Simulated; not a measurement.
OH on the 1x1 (101) surface of tetragonal HfO2 (a metastable polymorph) (cut with top plane O), one in a 2x1 cell, energies for each (46.0 Å²). Energies are against H2O(g) − ½ H2(g), without zero-point or thermal terms; each row is named by its start (#2, #3: further inequivalent places of a kind).

Host crystal: tetragonal HfO2, with a band gap (PBE, scalar-relativistic without spin-orbit coupling).

Computed with PBE (plane waves to 420 eV, PAW).

Slab: 38 atoms, 7.6 Å thick at the start under the adsorbate (thin: gaps and levels are the slab's own); k 3x3x1, smearing 0.01 eV, dipole-corrected; 16 atoms held, the rest relaxed; each run with such symmetry as its start has; spin-polarised, no spin-orbit, no U, no dispersion correction.

A negative adsorption energy means that the adsorbate is more stable on the surface than in its reference. Starts that drift may end in the same place. Heights count from the host atoms within 0.3 Å of the top one.

```tsv
starting site	E_ads (eV)	height (Å)	nearest host atom (Å)	bonded to	change of the vacuum step (eV)	lateral drift (Å)	moment (μB)
top O (the adsorbate broke or entered a bond of the host)	1.31	0.89	Hf 2.04	Hf	-0.10	1.6	1.0
top O #2	1.45	1.19	Hf 2.06	Hf	-0.10	1.7	1.0
top Hf	1.87	1.42	Hf 2.11	Hf	-0.17	0.2	1.0
over Hf at depth 1.0 Å (the adsorbate broke or entered a bond of the host)	1.31	0.89	Hf 2.04	Hf	-0.10	0.5	1.0
over O at depth 1.5 Å (the adsorbate broke or entered a bond of the host)	1.27	1.05	Hf 2.05	Hf	-0.18	1.6	1.0
hollow beside Hf	1.87	1.42	Hf 2.11	Hf	-0.18	0.9	1.0
hollow Hf-Hf-O-O-O over O at depth 1.8 Å (the adsorbate broke or entered a bond of the host)	1.31	0.88	Hf 2.04	Hf	-0.10	1.7	1.0
bridge Hf-O (span 2.0 Å) (the adsorbate broke or entered a bond of the host)	1.61	0.63	Hf 2.08	Hf	0.06	0.2	1.0
bridge O-O (span 4.0 Å)	1.27	1.07	Hf 2.05	Hf	-0.19	0.8	1.0
```
